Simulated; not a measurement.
## Effect of pressure −1 GPa on Co2P

Start from Co$_{2}$P (space group Pnma, No. 62; a = 5.415 Å, b = 3.470 Å, c = 6.527 Å; non-magnetic).

Now apply this change: hydrostatic tension (pressure −1 GPa).

Method: plane-wave PAW DFT at the PBEsol level (unnamed code 420 eV), spin-orbit coupling left out. Γ-centred 7×11×6 mesh, Fermi–Dirac width 0.05 eV.

```tsv
quantity	base	changed	shift
density	8.06 g/cm³	8.03 g/cm³	-0.03 g/cm³
shortest interatomic distance	2.125 Å	2.127 Å	+0.002 Å
enthalpy H = E + PV relative to the base's energy	–	-0.06 eV/atom	–
band gap	zero	zero	–
```

Load acts through the strain it causes; cell and atoms are relaxed under it. Stability against distortions was not tested. Seeded moments were not kept for the base. All final runs are without spin polarisation.
